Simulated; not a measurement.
## A15 V3Si (cubic form, which distorts at low temperature): properties by level of theory

Reference values: lattice constant a 4.724 Å (measured, temperature not stated, no zero-point or thermal correction; as tabulated in Zeng et al. (2023), arXiv:2309.11055); bulk modulus 171 GPa (measured, 300 K, not corrected to a static lattice, our sources range from 171 to 176; as tabulated in Lu and Klein (1997), arXiv:cond-mat/9704251); formation enthalpy -0.481 ± 0.02 eV/atom (measured, 298 K, copied from a table, unchecked, no zero-point or thermal correction; as tabulated in Wang et al. (2021), doi:10.1038/s41598-021-94550-5).

```
level (code)            equilibrium lattice constant a (Å)  bulk modulus (GPa)  enthalpy of formation (eV/atom)
----------------------  ----------------------------------  ------------------  -------------------------------
LDA                                         4.606                 ___                           -0.512
PBE-D3(BJ)                                  4.634                 ___                              ___
PBEsol-D3(BJ)                               4.589                 224                              ___
rVV10                                       4.713                 ___                           -0.404
```

Task: What belongs in the gaps?

Result: 
- LDA, bulk modulus (GPa): 219
- PBE-D3(BJ), bulk modulus (GPa): 210
- PBE-D3(BJ), enthalpy of formation (eV/atom): -0.524
- PBEsol-D3(BJ), enthalpy of formation (eV/atom): -0.563
- rVV10, bulk modulus (GPa): 193

Differences from the reference values (errors of the level alone only where the reference is corrected to a static lattice):

```csv
level,lattice constant a (%),bulk modulus (%),formation enthalpy (eV/atom)
LDA,-2.50,+28,-0.031
PBE-D3(BJ),-1.91,+23,-0.043
PBEsol-D3(BJ),-2.86,+31,-0.082
rVV10,-0.23,+12.9,+0.077
```

Nearest: lattice constant a, not ranked (reference at room or unstated temperature); bulk modulus, not ranked (reference at room or unstated temperature); formation enthalpy, not ranked (one source).

Caveats: symmetry holds this phase in the static calculation, where it need not be a minimum (LDA, PBE-D3(BJ), PBEsol-D3(BJ), rVV10). The program's density-functional and Hartree–Fock values are scalar-relativistic unless marked +SOC, with PAW data made under PBE.

The crystal itself was run without spin with LDA, PBE-D3(BJ), PBEsol-D3(BJ), rVV10; a magnetic state was not tried in these runs.

Differences are worked out from the printed values.

Static lattice: no zero-point or thermal effects.
